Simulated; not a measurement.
Zinc-blende PbS (model structure): properties by level of theory

```csv
level (code),lattice constant a (Å),enthalpy of formation (eV/atom)
PBE,(withheld),-0.368
PBEsol,(withheld),-0.281
rVV10,(withheld),(withheld)
r²SCAN,6.602,-0.415
```

Task: What belongs in the gaps?

Result: 
- PBE, lattice constant a (Å): 6.647
- PBEsol, lattice constant a (Å): 6.546
- rVV10, lattice constant a (Å): 6.641
- rVV10, enthalpy of formation (eV/atom): -0.356

The program's density-functional and Hartree–Fock values are scalar-relativistic unless marked +SOC, with PAW data made under PBE.

The computed numbers hold no vibrational or temperature effects.

A model structure was made by putting elements into a prototype or built by hand; it is no filed structure, need not be a known phase, and can be a saddle point held by its symmetry.
